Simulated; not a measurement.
# (Al,Ge)(As,Ge): AlAsGe$_{2}$

A 32-atom cell of (Al,Ge)(As,Ge) started in the zinc blende structure, site fractions Al 0.500, Ge 0.500, As 0.500, Ge 0.500, short-range order 0.00 among the nearest mixed sites of the first mixed sublattice (0 is random, a negative value favours unlike neighbours), space group P1 at the end.

The mixing enthalpy is taken against the end members in the zinc blende type, relaxed in the same cell and mesh.

Computed with PBE (plane waves to 420 eV, PAW). Scalar-relativistic, without spin–orbit coupling; PBE gaps are too small against experiment. Its k-point mesh 3×3×3, Fermi–Dirac width 0.01 eV.

The volume per atom comes out as 24.21 Å³. The As–Ge bonds (within 1.22 times the sum of covalent radii) comes out as 2.538 Å on average, from 2.491 to 2.603 (17) and the Al–Ge bonds (within 1.22 times the sum of covalent radii) is 2.486 Å on average, from 2.453 to 2.518 (17). The Ge–Ge bonds (within 1.22 times the sum of covalent radii) is 2.489 Å on average, from 2.445 to 2.529 (15). The Al–As bonds (within 1.22 times the sum of covalent radii) is 2.514 Å on average, from 2.446 to 2.590 (15), the mixing enthalpy per site of the first mixed sublattice is 323 meV and the departure of the mean lattice parameter from Vegard's line is +0.7 %. The PBE gap over the mesh and listed points off it is closed or nearly so.

```
CELL_PARAMETERS angstrom
     -5.77765     5.80037     5.79958
      5.78962    -5.78183     5.79302
      5.76407     5.76825    -5.78105
ATOMIC_POSITIONS crystal
  Ge 0.00511 0.25533 0.75060
  Al 0.99851 0.50377 0.51172
  Ge 0.00255 0.75069 0.25282
  Ge 0.25368 0.98891 0.74356
  Ge 0.00060 0.99530 0.00478
  Al 0.24823 0.25702 0.50573
  Ge 0.24086 0.49702 0.23853
  Al 0.49648 0.74979 0.75102
  Al 0.25218 0.75554 0.00702
  Ge 0.49270 0.99380 0.48881
  Al 0.49862 0.24609 0.24904
  Al 0.74608 0.50476 0.75158
  Al 0.50002 0.49474 0.99537
  Ge 0.74937 0.74687 0.48854
  Al 0.75509 0.00402 0.26012
  Ge 0.75769 0.25459 0.00349
  Ge 0.25416 0.50238 0.99852
  Ge 0.24995 0.74810 0.75552
  Ge 0.24974 0.00515 0.49858
  As 0.49970 0.24630 0.99588
  As 0.25101 0.25434 0.25150
  As 0.50016 0.50148 0.74833
  As 0.50067 0.74679 0.49963
  As 0.75112 0.00104 0.00038
  Ge 0.50357 0.00078 0.24799
  As 0.74533 0.24391 0.74452
  As 0.74302 0.50010 0.49890
  Ge 0.00024 0.74400 0.00172
  Ge 0.75086 0.74735 0.23976
  As 0.00133 0.00086 0.75257
  Ge 0.99890 0.25322 0.50040
  Ge 0.00247 0.50595 0.26311
```
